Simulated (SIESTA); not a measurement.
A self-consistent single point of WBr₆ (P1, 7 atoms in the cell) with SIESTA.

Computed with LDA PW92, numerical atomic orbitals DZP, PseudoDojo LDA standard norm-conserving potentials (rewritten from UPF to PSML) (SIESTA).

The change in words: atoms moved at random. Reference geometry:
```yaml
crystal:
  lattice:
    - [3.28023, 1.89385, 5.96551]
    - [-3.28023, 1.89385, 5.96551]
    - [0.00000, -3.78769, 5.96551]
  atoms:
    - { symbol: W, position: [0.00000, 0.00000, 0.00000] }
    - { symbol: Br, position: [0.22963, 0.61674, 0.91560] }
    - { symbol: Br, position: [0.77037, 0.38326, 0.08440] }
    - { symbol: Br, position: [0.91560, 0.22963, 0.61674] }
    - { symbol: Br, position: [0.08440, 0.77037, 0.38326] }
    - { symbol: Br, position: [0.61674, 0.91560, 0.22963] }
    - { symbol: Br, position: [0.38326, 0.08440, 0.77037] }
```

Reference input (self-consistent single point, DFT, LDA PW92, numerical atomic orbitals DZP, PseudoDojo LDA standard norm-conserving potentials (rewritten from UPF to PSML)): XC.functional = LDA; XC.authors = PW92; potentials = PseudoDojo LDA standard; PAO.BasisSize = DZP; PAO.EnergyShift = 0.01 Ry; MeshCutoff = 350 Ry; kgrid.MonkhorstPack = 3 3 3; OccupationFunction = FD; ElectronicTemperature = 10 meV; MaxSCFIterations = 150; SCF.Mixer.Method = Pulay; SCF.Mixer.Weight = 0.2. This run's input differs from it in these lines:

```diff
@@ -18,9 +18,9 @@
 %block AtomicCoordinatesAndAtomicSpecies
-     0.000000000    0.000000000    0.000000000  1
-    -2.399596477   -3.524555512   19.863005130  2
-     2.399596477    3.524557402   13.956535151  2
-     4.252153639   -0.315832203   19.863005130  2
-    -4.252153639    0.315834093   13.956535151  2
-    -1.852557162    3.840391045   19.863005130  2
-     1.852557162   -3.840389156   13.956535151  2
+    -0.119573806   -0.077947306   -0.039163028  1
+    -2.333858778   -3.516442258   19.984507465  2
+     2.480434320    3.592322886   13.991019809  2
+     4.337838902   -0.334309799   19.780586910  2
+    -4.372446499    0.393888757   13.868570527  2
+    -1.770355594    3.762318477   19.779211582  2
+     1.777967654   -3.819828668   14.093876305  2
 %endblock AtomicCoordinatesAndAtomicSpecies
```

Output, abridged:

```
        iscf     Eharris(eV)        E_KS(eV)     FreeEng(eV)     dDmax    Ef(eV) dHmax(eV)
   scf:    1    -4565.948950    -4615.895786    -4615.895786  1.352224 -4.067181 30.283977
   scf:    2    -4642.605283    -4639.973153    -4639.973153  0.408689 -5.095172  1.388865
   scf:    3    -4640.524398    -4640.289775    -4640.289775  0.030095 -4.966856  1.733756
   scf:    4    -4640.497882    -4640.436171    -4640.436171  0.051348 -5.364264  0.500103
   scf:    5    -4640.180650    -4640.384816    -4640.384816  0.041347 -5.366193  1.691011
   [... 3 lines left out ...]
   scf:    9    -4640.469553    -4640.469498    -4640.469498  0.001390 -5.530071  0.005758
   scf:   10    -4640.469502    -4640.469500    -4640.469500  0.000257 -5.531778  0.005147
   scf:   11    -4640.469501    -4640.469501    -4640.469501  0.000097 -5.385140  0.001856
   scf:   12    -4640.469501    -4640.469501    -4640.469501  0.000050 -5.385276  0.000097
SCF Convergence by DM+H criterion
max |DM_out - DM_in|         :     0.0000504149
max |H_out - H_in|      (eV) :     0.0000969359
SCF cycle converged after 12 iterations

Using DM_out to compute the final energy and forces

siesta: E_KS(eV) =            -4640.4695

siesta: E_KS - E_eggbox =     -4640.4695

siesta: Atomic forces (eV/Ang):
     1    0.577620    0.671023   -0.299723
     2   -0.140875    0.072429    0.059632
     3   -0.577674    0.010664    0.058905
     4   -0.044606    0.000464    0.054828
     5    0.412205   -0.641574    0.470390
     6   -0.192961    0.112751    0.053924
     7   -0.034386   -0.224710   -0.397227
   Tot   -0.000678    0.001047    0.000728
   Max    0.671023
   Res    0.331648    sqrt( Sum f_i^2 / 3N )
   Max    0.671023    constrained

   [... lines left out ...]
siesta: FreeEng =     -4640.469501
   [... lines left out ...]
siesta:     0.022594    0.002943   -0.000291
siesta:     0.002943    0.027005    0.006564
siesta:    -0.000291    0.006564    0.030938

siesta: Cell volume =        222.355636 Ang**3

siesta: Pressure (static):
siesta:                Solid            Molecule  Units
siesta:          -0.00029239         -0.00031801  Ry/Bohr**3
siesta:          -0.02684573         -0.02919844  eV/Ang**3
siesta:         -43.01160024        -46.78106371  kBar
```

The run converged in 12 iterations. Against the reference run the free energy rises by 15.2 meV/atom, the pressure goes from -4.87 to -4.30 GPa, the largest force goes from 0.061 to 0.935 eV/Å and the gap on the mesh goes from 0.741 to 0.700 eV.

The starting cell comes from a database of computed structures (which also holds hypothetical and non-ambient phases and stackings), without a prior relaxation at this level. For this run, on top of that: atoms moved at random. Spin-orbit coupling is off. Values carry the incompleteness of an atom-centred basis. With a pressure of about -4 GPa the cell is away from its equilibrium volume at this level.
